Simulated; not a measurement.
Fe2O3: pressure series

Take Fe2O3 in the corundum structure (space group R-3c, No. 167; a = 4.772 Å, c = 13.311 Å (hexagonal axes); ferromagnetic and low-spin, with a total moment of 1 μB per Fe) as the base.

Cell and atoms are relaxed at each pressure.

Method: DFT with PBE, PAW potentials and a 420 eV plane-wave cutoff, no spin-orbit coupling.

Notes on the quantities. enthalpy: H = E + PV relative to the base's energy.

| case | density | enthalpy | shortest interatomic distance |
|---|---|---|---|
| base | 6.06 g/cm³ | – | 1.895 Å |
| pressure 0.3 GPa | 6.07 g/cm³ | +0.02 eV/atom | 1.894 Å |
| pressure 0.7 GPa | 6.08 g/cm³ | +0.04 eV/atom | 1.893 Å |
| pressure 1.5 GPa | 6.10 g/cm³ | +0.08 eV/atom | 1.891 Å |
| pressure 3 GPa | 6.13 g/cm³ | +0.16 eV/atom | 1.887 Å |
| pressure 5 GPa | 6.17 g/cm³ | +0.27 eV/atom | 1.882 Å |

Load acts through the strain it causes; cell and atoms are relaxed under it. Stability against distortions was not tested. No other phases were tried under pressure. No Hubbard U is applied and all rows keep the low-spin ferromagnetic state, which is metallic here; antiferromagnetic order was not tried, though this cell can hold it. Real Fe2O3 in this structure (hematite) is a high-spin antiferromagnetic insulator at low temperature, with longer bonds and a clearly lower density, so the values describe the low-spin state and not hematite.
